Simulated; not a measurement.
The reference is MgB$_{2}$ (space group P6/mmm, No. 191; a = 3.075 Å, c = 3.525 Å; relaxed with 0.1 eV smearing). Axes: x lies along a and z along c of the hexagonal cell.

Method: PBE, spin-orbit coupling left out.

It is then changed as follows: uniaxial strain ε_xx = +2.50 %, all other strain components held at zero, atoms relaxed at fixed cell.

Q: Estimate the effect on the stress.

A: The stress (xx, yy, zz, yz, xz, xy; compression positive) amounts to (-10.2, -1.1, -0.7, 0.0, 0.0, 0.0) GPa.

Q: How does this affect the energy relative to the base?

A: The energy rises by 7.8 meV/atom.

Whether these cells are dynamically stable was not tested. The final runs are not spin-polarised.
